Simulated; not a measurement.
## MoS2 (R3m, No. 160, 3 atoms in the cell; start mp-1434; the 3R polytype, one layer per primitive cell)

Level of theory: PBE0-D3(BJ) (PAW).

Cell: relaxed with PBE-D3(BJ): a = b = 3.153 Å, c = 17.993 Å, α = β = 90.00°, γ = 120.00°.

```
Item                             Value
-------------------------  -----------
interlayer binding energy  38.1 meV/Å²
```

Computing time: roughly 6 core-minutes.

A start named mp-… is a Materials Project structure, which need not be a measured phase.
